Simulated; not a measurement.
Starting structure for H2O on the 1x1 (100) surface of monoclinic HfO2 (cut with top plane 2 O), one in a 1x1 cell, started at the site 'hollow O-O-O over O at depth 6.8 Å'.

Host crystal: monoclinic HfO2, with a band gap (PBE, scalar-relativistic without spin-orbit coupling).

```yaml
crystal:
  lattice:
    - [5.21201, 0.00000, 0.00000]
    - [0.00000, 5.35246, 0.00000]
    - [0.00000, 0.00000, 28.50000]
  atoms:
    - { symbol: O, position: [0.18629, 0.86339, 0.33630] }
    - { symbol: O, position: [0.31371, 0.36339, 0.33630] }
    - { symbol: Hf, position: [0.07292, 0.16028, 0.37287] }
    - { symbol: Hf, position: [0.42708, 0.66028, 0.37287] }
    - { symbol: O, position: [0.73895, 0.90072, 0.39944] }
    - { symbol: O, position: [0.76105, 0.40072, 0.39944] }
    - { symbol: O, position: [0.24321, 0.43921, 0.42373] }
    - { symbol: O, position: [0.25679, 0.93921, 0.42373] }
    - { symbol: Hf, position: [0.55357, 0.17504, 0.45058] }
    - { symbol: Hf, position: [0.94643, 0.67504, 0.45058] }
    - { symbol: O, position: [0.66702, 0.50181, 0.48738] }
    - { symbol: O, position: [0.83298, 0.00181, 0.48738] }
    - { symbol: O, position: [0.16702, 0.67450, 0.51262] }
    - { symbol: O, position: [0.33298, 0.17450, 0.51262] }
    - { symbol: Hf, position: [0.05357, 0.00128, 0.54942] }
    - { symbol: Hf, position: [0.44643, 0.50128, 0.54942] }
    - { symbol: O, position: [0.74321, 0.73711, 0.57627] }
    - { symbol: O, position: [0.75679, 0.23711, 0.57627] }
    - { symbol: O, position: [0.23895, 0.27559, 0.60056] }
    - { symbol: O, position: [0.26105, 0.77559, 0.60056] }
    - { symbol: Hf, position: [0.57292, 0.01603, 0.62713] }
    - { symbol: Hf, position: [0.92708, 0.51603, 0.62713] }
    - { symbol: O, position: [0.68629, 0.31293, 0.66370] }
    - { symbol: O, position: [0.81371, 0.81293, 0.66370] }
    - { symbol: O, position: [0.18629, 0.45749, 0.72054] }
    - { symbol: H, position: [0.30140, 0.60135, 0.72581] }
    - { symbol: H, position: [0.30140, 0.31363, 0.72581] }
```

These are PBE (plane waves to 420 eV, PAW) values and carry that method's errors.

Set-up: 27 atoms, 9.3 Å thick at the start under the adsorbate (thin: gaps and levels are the slab's own); mesh 4x4x1; 0.01 eV smearing; dipole correction on; 12 atoms held, the rest relaxed; no symmetry held; no spin, no spin-orbit, no U, no dispersion correction. Held atoms (counted from 1): 1, 2, 3, 4, 5, 6, 7, 8, 9, 10, 11, 12.

Question: Which atoms move most when this structure relaxes, how far, and what energy is gained?

Answer: the energy falls by 1.25 eV; the adsorbate came apart. At the end it is bonded to Hf + O. In PBE it is, or lies within 0.03 eV of, the lowest of the starts that converged. Moves over a fifth of the largest (Å, atoms counted from 1):

```json
[
 {"atom": "H27", "Δx": "0.98", "Δy": "0.46", "Δz": "-1.28"},
 {"atom": "O25", "Δx": "0.04", "Δy": "0.13", "Δz": "-0.91"},
 {"atom": "H26", "Δx": "-0.80", "Δy": "-0.26", "Δz": "-0.21"}
]
```

Path of the relaxation:

| step | E − E_final (eV) | largest force component (eV/Å) |
|---|---|---|
| 1 | 1.249 | 0.689 |
| 4 | 0.827 | 1.086 |
| 8 | 0.304 | 0.621 |
| 12 | 0.182 | 0.221 |
| 16 | 0.169 | 0.277 |
| 19 | 0.121 | 0.624 |
| 24 | 0.006 | 0.253 |
| 29 | 0.000 | 0.011 |
